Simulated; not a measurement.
Structure of molten Nb16O41H2 (periodic cell): The frame is taken from the liquid, at a set temperature of 2300 K (mean kinetic temperature of the stretch 2536 K), run with the CHGNet potential and a short-range wall. O atoms were pushed apart under 1.9 Å during the dynamics, to hinder bonds among them. The volume is set by the preparation, not predicted. It is a model cell: composition and starting density were chosen by hand, and all elements were melted together. The stretch lasted under a few ps.

```xyz
59
Lattice="9.4520 0.0000 0.0000 0.0000 9.4520 0.0000 0.0000 0.0000 9.4520" Properties=species:S:1:pos:R:3 pbc="T T T"
Nb     4.9855     1.1270     2.2303
Nb     4.8583     8.0974     4.6259
Nb     1.1410     5.5503     9.1624
Nb     2.6787     3.5083     6.6156
Nb     8.9693     2.7013     8.2860
Nb     1.5598     1.3134     3.8025
Nb     0.1211     5.8436     6.3868
Nb     8.2991     9.0007     4.3482
Nb     1.7803     6.4361     3.0157
Nb     4.9177     6.7231     8.2043
Nb     6.7669     9.2051     7.5911
Nb     6.1853     4.7531     5.5792
Nb     3.0660     0.3833     8.6686
Nb     7.5329     3.3366     3.5602
Nb     4.1133     4.1740     0.8800
Nb     9.3459     9.0381     0.8112
O      5.0684     5.8493     0.5685
O      0.9623     6.6305     1.0999
O      7.9138     0.1243     9.1807
O      3.2525     3.1090     8.7845
O      8.5202     7.5838     5.9625
O      6.9567     5.4212     4.0785
O      0.9298     0.7174     1.8217
O      5.7873     9.0354     3.1875
O      0.7671     4.0283     6.8140
O      6.5944     9.1597     5.5033
O      6.3915     2.5201     2.3293
O      7.5233     2.9129     9.0295
O      3.4675     1.0727     3.2066
O      8.6273     4.3726     2.5094
O      0.7948     5.5399     4.4594
O      2.7401     5.6675     8.2956
O      8.1461     4.6932     6.2173
O      0.8212     0.2470     4.9902
O      1.7016     3.0266     4.5899
O      1.2912     1.3520     8.7494
O      3.5896     8.0129     8.8612
O      4.1346     0.3415     0.8844
O      2.8135     1.3219     7.2754
O      5.1902     6.9910     6.2221
O      2.9761     4.9855     1.8389
O      5.6381     5.1065     7.4130
O      8.9746     6.4011     8.4202
O      6.3763     7.6229     8.8151
O      1.6528     8.2108     3.2948
O      3.7885     4.0881     5.3624
O      8.2840     8.2574     2.6026
O      3.7214     9.2943     4.7057
O      1.2233     8.6800     9.0039
O      4.3129     3.0396     2.4646
O      8.4944     1.2886     6.9574
O      3.9073     6.5699     3.6953
O      6.4119     2.8970     5.2775
O      7.7168     1.0704     3.4321
O      5.2000     0.6634     7.8104
O      1.9438     6.8271     5.9832
O      0.2477     3.8020     0.4260
H      2.5583     6.7787     5.1846
H      9.0383     3.9931     1.5847
```

The numbers are results of PBE, scalar-relativistic without spin-orbit coupling (plane waves to 420 eV, PAW), not measurements. Sampling: the zone centre alone; Fermi-Dirac width 0.1 eV; no spin polarisation.

Question: What static pressure (without the ions' kinetic part) does the frame have on this sampling and cutoff?

Answer: -1.46 GPa

Question: Predict the force on each atom.

Answer: 
| atom | Fx | Fy | Fz |
|---|---|---|---|
| Nb1 | 0.23 | -0.66 | 2.60 |
| Nb2 | 1.99 | -2.88 | -2.37 |
| Nb3 | -3.58 | -1.93 | 0.66 |
| Nb4 | 0.61 | -2.31 | 1.38 |
| Nb5 | 3.83 | -3.62 | -3.39 |
| Nb6 | 2.75 | 0.26 | -2.51 |
| Nb7 | -0.03 | 6.62 | -2.66 |
| Nb8 | -0.66 | -1.02 | -0.20 |
| Nb9 | 1.52 | 1.09 | 2.45 |
| Nb10 | -1.77 | -0.89 | 1.66 |
| Nb11 | 0.44 | 1.88 | -1.23 |
| Nb12 | -1.37 | -0.84 | 3.64 |
| Nb13 | -2.89 | -1.01 | 3.40 |
| Nb14 | -1.55 | -2.86 | -2.39 |
| Nb15 | 1.98 | -1.65 | -1.66 |
| Nb16 | 2.11 | -0.66 | -0.75 |
| O17 | -0.49 | -2.06 | -0.88 |
| O18 | 0.32 | 1.20 | 3.60 |
| O19 | -0.05 | 0.28 | 0.38 |
| O20 | 1.28 | 1.85 | 0.39 |
| O21 | 0.86 | -0.92 | -0.87 |
| O22 | -0.70 | -0.98 | -0.70 |
| O23 | -0.47 | 1.79 | 2.35 |
| O24 | -1.05 | 0.47 | -1.17 |
| O25 | 2.27 | -1.06 | 2.14 |
| O26 | 0.71 | -0.15 | 1.15 |
| O27 | 2.87 | 2.62 | 0.05 |
| O28 | -3.76 | 0.34 | 1.48 |
| O29 | -2.79 | 1.27 | -0.48 |
| O30 | 0.20 | -1.03 | 0.37 |
| O31 | -0.08 | 0.69 | -2.99 |
| O32 | 0.88 | -0.92 | -0.85 |
| O33 | -2.74 | -0.37 | -0.44 |
| O34 | -2.19 | -0.04 | 0.55 |
| O35 | -0.36 | -2.71 | 0.24 |
| O36 | -2.71 | 2.12 | 1.50 |
| O37 | 1.09 | -1.11 | -2.19 |
| O38 | 0.11 | 0.85 | -1.48 |
| O39 | 1.25 | 3.42 | -7.81 |
| O40 | -0.13 | 0.92 | 0.69 |
| O41 | -4.53 | 2.31 | 1.28 |
| O42 | 0.40 | -2.00 | 0.11 |
| O43 | 3.33 | -2.09 | -1.62 |
| O44 | 1.00 | 1.82 | -1.79 |
| O45 | 0.06 | -2.92 | -0.85 |
| O46 | 0.64 | 0.40 | 1.80 |
| O47 | 1.44 | -0.29 | 0.87 |
| O48 | -2.71 | 0.24 | 3.94 |
| O49 | -1.21 | -1.22 | 1.27 |
| O50 | -0.39 | 1.51 | -2.80 |
| O51 | -1.18 | 0.56 | 1.45 |
| O52 | -1.80 | 1.13 | 0.39 |
| O53 | 0.24 | 2.14 | -1.09 |
| O54 | 3.17 | 2.16 | 2.43 |
| O55 | 2.20 | -1.41 | 0.23 |
| O56 | -0.13 | -0.34 | 1.19 |
| O57 | 1.93 | 1.84 | -1.26 |
| H58 | -0.64 | -0.14 | 1.44 |
| H59 | 0.22 | 0.32 | -0.64 |
(forces in eV/Å)
